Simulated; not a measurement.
Si, response to strain

The reference is Si in the diamond structure (space group Fd-3m, No. 227; a = 5.4443 Å). Axes: x, y, z lie along the cube axes.

Strains are applied to the cell, with its lateral dimensions held fixed, and any free atomic positions relax.

The values are results of r2SCAN (PAW, scalar-relativistic without spin-orbit coupling), not measurements.

Notes on the quantities. pressure: mean of the normal stresses, compression positive. gap character: band edges are located only on sampled k-points, and 80 % and 87 % along Γ–X are neighbouring samples, so the change between them doesn't measure a real shift of the minimum.

| variant | band gap | pressure | gap character | volume per atom |
|---|---|---|---|---|
| base | 0.78 eV | 0.00 GPa | indirect, Γ → Γ–X (87 % along) | 20.17 Å³ |
| uniaxial strain ε_zz = +0.50 % | 0.76 eV | -0.48 GPa | indirect, Γ → Γ–X (87 % along) | 20.27 Å³ |
| uniaxial strain ε_zz = +1.00 % | 0.74 eV | -0.95 GPa | indirect, Γ → Γ–X (87 % along) | 20.37 Å³ |
| uniaxial strain ε_zz = +1.50 % | 0.72 eV | -1.41 GPa | indirect, Γ → Γ–X (87 % along) | 20.47 Å³ |
| uniaxial strain ε_zz = +2.00 % | 0.70 eV | -1.86 GPa | indirect, Γ → Γ–X (80 % along) | 20.57 Å³ |
| uniaxial strain ε_zz = +2.50 % | ? | ? | indirect, Γ → Γ–X (80 % along) | 20.68 Å³ |
| uniaxial strain ε_zz = +3.00 % | 0.66 eV | -2.72 GPa | indirect, Γ → Γ–X (80 % along) | 20.78 Å³ |

Problem. Some entries are withheld; estimate them.

Solution. 
- uniaxial strain ε_zz = +2.50 %, band gap: 0.68 eV
- uniaxial strain ε_zz = +2.50 %, pressure: -2.29 GPa

Whether these cells are dynamically stable was not tested. Labels are those of the standard path for the cell's own space group.
